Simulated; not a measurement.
Start of a relaxation of (BeTe)7/(HgS)2 zinc blende (111) superlattice on HgS (HgS held in this type, which need not be the stable form):

```
CELL_PARAMETERS angstrom
      4.23682     0.00000     0.00000
     -2.11841     3.66919     0.00000
      0.00000     0.00000    28.73496
ATOMIC_POSITIONS crystal
  Be 0.00000 0.00000 0.00000
  Te 0.00000 0.00000 0.08135
  Be 0.33333 0.66667 0.10846
  Te 0.33333 0.66667 0.18981
  Be 0.66667 0.33333 0.21693
  Te 0.66667 0.33333 0.29827
  Be 0.00000 0.00000 0.32539
  Te 0.00000 0.00000 0.40674
  Be 0.33333 0.66667 0.43385
  Te 0.33333 0.66667 0.51520
  Be 0.66667 0.33333 0.54231
  Te 0.66667 0.33333 0.62366
  Be 0.00000 0.00000 0.65078
  Te 0.00000 0.00000 0.73212
  Hg 0.33333 0.66667 0.76073
  S  0.33333 0.66667 0.85101
  Hg 0.66667 0.33333 0.88111
  S  0.66667 0.33333 0.97139
```

Level of theory: PBE (plane waves to 420 eV, PAW). Scalar-relativistic, without spin–orbit coupling. Its k-point mesh 9×9×1, Fermi–Dirac width 0.01 eV.

Held fixed: cell quantities a, b, angles; free forces relaxed under 0.02 eV/Å.

Problem. What does it relax into, and how much energy is released?

Solution. The energy falls by 0.868 eV, and the end has space group P3m1, which the start had and the run cannot lower.

```
CELL_PARAMETERS angstrom
      4.23682     0.00000     0.00000
     -2.11841     3.66919     0.00000
      0.00000     0.00000    29.48323
ATOMIC_POSITIONS crystal
  Be 0.00000 0.00000 0.99656
  Te 0.00000 0.00000 0.07887
  Be 0.33333 0.66667 0.10422
  Te 0.33333 0.66667 0.18725
  Be 0.66667 0.33333 0.21288
  Te 0.66667 0.33333 0.29587
  Be 0.00000 0.00000 0.32150
  Te 0.00000 0.00000 0.40449
  Be 0.33333 0.66667 0.43012
  Te 0.33333 0.66667 0.51312
  Be 0.66667 0.33333 0.53875
  Te 0.66667 0.33333 0.62184
  Be 0.00000 0.00000 0.64719
  Te 0.00000 0.00000 0.72957
  Hg 0.33333 0.66667 0.77525
  S  0.33333 0.66667 0.86078
  Hg 0.66667 0.33333 0.89146
  S  0.66667 0.33333 0.97939
```
